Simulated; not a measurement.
Si: response to strain

The parent structure is Si in the diamond structure (space group Fd-3m, No. 227; a = 5.434 Å). Axes: x, y, z lie along the cube axes.

Strains are applied to the cell and any free atomic positions relax; under biaxial strain the out-of-plane vector relaxes too.

Level of theory: PBEsol, PAW, 420 eV (no spin-orbit coupling).

Candidates:
(a) biaxial strain +2.50 %, plane normal [111], relaxed out of plane
(b) biaxial strain −0.83 %, plane normal [111], relaxed out of plane
(c) biaxial strain −2.08 %, plane normal [111], relaxed out of plane
(d) biaxial strain +0.42 %, plane normal [111], relaxed out of plane
(e) biaxial strain −0.42 %, plane normal [111], relaxed out of plane

Order them by out-of-plane strain, highest first.

(c) biaxial strain −2.08 %, plane normal [111], relaxed out of plane (+1.03 %), (b) biaxial strain −0.83 %, plane normal [111], relaxed out of plane (+0.39 %), (e) biaxial strain −0.42 %, plane normal [111], relaxed out of plane (+0.19 %), (d) biaxial strain +0.42 %, plane normal [111], relaxed out of plane (-0.20 %), (a) biaxial strain +2.50 %, plane normal [111], relaxed out of plane (-1.10 %)

Whether these cells are dynamically stable was not tested.
